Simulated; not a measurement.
Consider Bi in the A7 type structure (space group R-3m, No. 166; layered).

```cif
data_Bi2
_chemical_formula_sum 'Bi2'
_space_group_name_H-M_alt 'P 1'
_space_group_IT_number 1
_cell_length_a 4.78407
_cell_length_b 4.78407
_cell_length_c 4.78407
_cell_angle_alpha 56.388
_cell_angle_beta 56.388
_cell_angle_gamma 56.388
loop_
_space_group_symop_operation_xyz
  'x, y, z'
loop_
_atom_site_label
_atom_site_type_symbol
_atom_site_fract_x
_atom_site_fract_y
_atom_site_fract_z
_atom_site_occupancy
Bi1 Bi 0.23371 0.23371 0.23371 1
Bi2 Bi 0.76629 0.76629 0.76629 1
```

Method: r2SCAN+rVV10, PAW, 500 eV (spin-orbit coupling left out).

For the base:

- Magnetic state: not spin-polarised
- Largest site moment: 0.00 μB
- Volume per atom: 35.48 Å³

Perturbation: every Bi is replaced by Ni; the structure is relaxed again.

Tabulated Pauling electronegativity and covalent radius: Bi 2.02, 1.48 Å; Ni 1.91, 1.24 Å.

Question: How does this affect the magnetic state, largest site moment and volume per atom?

Answer: The magnetic state changes from not spin-polarised to ferromagnetic; the largest site moment goes from zero to 0.80 μB; the volume per atom shrinks by 25.07 Å³ to 10.41 Å³.

Ferromagnetic order is also that of real nickel. No phonon test of stability was made. On relaxing, Ni left the A7 structure for face-centred cubic (Fm-3m), so the changes compare two structure types.
